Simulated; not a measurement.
Band offset of CdS/MgSe (0001) on CdS by the potential line-up, from a (0001) superlattice of 12 layers of CdS and 4 of MgSe (both in the wurtzite type), in-plane lattice that of CdS; the cell holds Cd12S12Mg4Se4 (MgSe held in this type, which need not be the stable form). Offsets are the edge of MgSe less that of CdS.

Values marked by level come from PBE (plane waves to 420 eV, PAW); HSE06 (plane waves to 420 eV, PAW). Geometries and values that name no level are of the first. Spin–orbit coupling is left out; PBE gaps are too small against experiment. Its k-point mesh 9×9×1, Fermi–Dirac width 0.01 eV. HSE06 ran on meshes of its own (6×6×3); its edges and gaps are taken over the mesh and over extra points off it, mostly where PBE has its edges.

```
quantity (eV)                                          CdS    MgSe
---------------------------------------------------  -----  ------
valence edge over the bulk's mean potential (HSE06)  0.252  -0.267
conduction edge over the same (HSE06)                2.374   3.330
```

In the superlattice the mean electrostatic potential energy in MgSe lies +0.383 eV against that in CdS (PBE). Wurtzite layers are polar along (0001), so internal fields tilt the bands within each layer; the offsets here are between layer means, averaged over the two unlike interfaces, and not the step at either one.

Q: Work out the offsets.

A: Valence: -0.267 − (0.252) + (+0.383) = -0.136 eV. Conduction: 3.330 − (2.374) + (+0.383) = +1.339 eV.
